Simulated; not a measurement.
**Amorphous Si$_{30}$C$_{12}$N$_{24}$**

A CHGNet melt-quench gave the starting glass, which DFT then relaxed. N atoms were pushed apart under 1.9 Å during the dynamics, to hinder bonds among them. The hot cell started wider than the set density and was brought back towards it in steps. It is the lowest in DFT energy of 2 quenches. It is a model cell: composition and starting density were chosen by hand, and all elements were melted together. No dispersion term was used. It was annealed in between by ab initio MD, 81 steps of 1.5 fs from 1815 K.

Methods: PBE, scalar-relativistic without spin-orbit coupling; r2SCAN, scalar-relativistic without spin-orbit coupling; HSE06, scalar-relativistic without spin-orbit coupling. Geometry, pressure, stress and energy are those of the PBE run. Its sampling: a 2×2×2 Γ-centred mesh; Fermi-Dirac width 0.02 eV; no spin polarisation. Other functionals are single points at the zone centre (r2SCAN at 500 eV; exact exchange cut at the cell's faces), free to take moments where seeds were set. So small a spacing is near the smearing width and the bands' dispersion over the mesh, so it is a value of this cell and mesh.

The number of atoms in the cell is 66, the density (held, not predicted) is 2.41 g/cm^3 and the volume per atom comes out as 13.80 Å³. The pressure on a 2×2×2 Γ-centred mesh comes out as -2.13 GPa and the largest force and stress component on that mesh (the relaxation ran on the zone centre alone) is 0.55 eV/Å and 2.2 GPa. The energy relative to beta Si3N4 + 6H silicon carbide (lowest mix at this level among the phases computed, not always the ambient ones) is 0.739 eV/atom, the gap on a 2×2×2 Γ-centred mesh (PBE) comes out as 0.07 eV and the gap at the zone centre (PBE) is 0.59 eV. The gap at the zone centre (r2SCAN) comes out as 0.62 eV and the gap at the zone centre (HSE06) comes out as 0.91 eV.

Cut-offs for bonds: Si-Si 2.60 Å, Si-C 2.19 Å, Si-N 2.12 Å, C-C 1.78 Å, C-N 1.66 Å, N-N 1.70 Å. Two cations that share two anions don't count as bonded, nor two that share one unless they lie closer than Si-Si 2.38 Å, Si-C 2.00 Å, C-C 1.63 Å.

The mean coordination of Si comes out as 3.80 (6 with 3, 24 with 4). The mean coordination of C comes out as 3.25 (1 with 2, 7 with 3, 4 with 4), the mean coordination of N is 2.88 (3 with 2, 21 with 3) and the mean Si-N bond is 1.779 Å (spread 0.048 Å, 60 counted). The mean Si-C bond comes out as 1.933 Å (spread 0.099 Å, 28 counted).

Its density started from a set value of 2.41 g/cm³. The simulated quench (nominally 2000 K/ps over its main leg) is rapid and tends to freeze in more defects than a deposited or slowly cooled glass has. A cell of this size samples the disorder only roughly. The volume was held where the preparation left it and the shape relaxed, at a PBE pressure of -2.1 GPa (tension). Stress components on the final sampling reach 2.2 GPa. On a 2×2×2 Γ-centred mesh force components of up to 0.55 eV/Å stay, since the relaxation ran on the zone centre alone.
